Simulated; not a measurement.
AlAs (F-43m), r2SCAN with spin-orbit coupling, rigid bands: N_c = 1.75e19 cm⁻³ at 300 K and an electron conductivity mass of 0.331 mₑ.

### Question
For 1e16 electrons per cm³ at 300 K, place the Fermi level, estimate the Seebeck coefficient of a parabolic band with constant τ, and give mobility and conductivity for τ = 5 fs.

### Answer
The level lies k_BT ln(N_c/n) = 0.193 eV below the conduction-band minimum. S ≈ −(k_B/e)[ln(N_c/n) + 5/2] = -859 μV/K, against -854 μV/K from the full bands (mean over directions). μ = eτ/m = 26.6 cm²/(V·s) and σ = neμ = 0.0426 S/cm. τ is assumed, not computed.

Band transport and this doping are assumed; polarons and phonon drag are left out.
